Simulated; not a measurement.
# Response to strain in Sc

The reference is Sc in the hcp (Mg type) structure (space group P6_3/mmc, No. 194; a = 3.318 Å, c = 5.186 Å; relaxed with 0.1 eV smearing). Axes: x lies along a and z along c of the hexagonal cell.

Strains are applied to the cell and any free atomic positions relax.

All numbers come from an electronic-structure code, PBE, PAW, cutoff 420 eV, without spin-orbit coupling.

Notes on the quantities. energy relative to the base: free energy F.

| case | energy relative to the base | shortest interatomic distance |
|---|---|---|
| base | 0 meV/atom | 3.224 Å |
| tensor shear ε_xz = +1.43 % | +1.9 meV/atom | 3.186 Å |
| tensor shear ε_xz = +1.71 % | +2.7 meV/atom | 3.180 Å |
| tensor shear ε_xz = +0.29 % | +0.1 meV/atom | 3.216 Å |
| tensor shear ε_xz = +0.57 % | [?] | [?] |
| tensor shear ε_xz = +2.00 % | +3.7 meV/atom | 3.173 Å |
| tensor shear ε_xz = +1.14 % | +1.2 meV/atom | 3.193 Å |
| tensor shear ε_xz = +0.86 % | +0.7 meV/atom | 3.201 Å |

Q: What belongs in the blanks?

A: 
- tensor shear ε_xz = +0.57 %, energy relative to the base: +0.3 meV/atom
- tensor shear ε_xz = +0.57 %, shortest interatomic distance: 3.209 Å

No phonon test of stability was made. All final runs are without spin polarisation.
